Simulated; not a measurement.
# By hand: energy of one form of InP over another

We look at the energy of one form of InP over another. The value is E(A) − E(B), in meV per atom.

A: InP (P6₃/mmc), 4 atoms in the cell; this is a structure built by hand that this text hasn't matched to a measured one.
```xyz
4
Lattice="4.4728 0.0000 0.0000 -2.2364 3.8735 0.0000 0.0000 0.0000 5.9065" Properties=species:S:1:pos:R:3 pbc="T T T"
In     0.0000     2.5824     1.4766
P      0.0000     2.5824     4.4299
In     2.2364     1.2912     4.4299
P      2.2364     1.2912     1.4766
```

B: InP (wurtzite, P6₃mc), 4 atoms in the cell; this is a cell whose start was taken from, or built on, an entry of a structure database, and that this text hasn't matched to a measured one.
```
InP
1.0
    4.20748     0.00000     0.00000
   -2.10374     3.64378     0.00000
    0.00000     0.00000     6.90310
In P
2 2
Direct
  0.66667   0.33333   0.50010
  0.33333   0.66667   0.00010
  0.66667   0.33333   0.87490
  0.33333   0.66667   0.37490
```

The program with PAW potentials; structures come from PBE relaxations, nuclei static, no net charge. The program runs with its default PAW set. Other levels take these structures. The lattices are those relaxed with PBE, so at other levels the solids can be strained. A dispersion term (D3(BJ), or D4 for r2SCAN) was computed beside these levels and is taken off wherever the name lacks it. Spin-orbit coupling is left out. No phonons were computed, so the higher form may be unstable once its symmetry is let go.

Total energies of the cells in eV, at zero smearing width. They compare only within one column; the weights balance every element.

| cell | atoms | weight | r2SCAN |
|---|---|---|---|
| A: InP (P6₃/mmc) | 4 | +1 | -12742.34884 |
| B: InP (wurtzite) | 4 | −1 | -12743.44398 |

r2SCAN: (-12742.34884) − (-12743.44398) = 1.095 eV; dividing by 4 atoms gives 274 meV/atom.

What follows from the r2SCAN value: Against the thermal energy at 300 K, k_BT = 25.9 meV, the difference of 273.8 meV per atom is 11 k_BT. To turn the order at 1000 K, where k_BT = 86.2 meV, the higher one would need 3.2 k_B per atom more entropy.
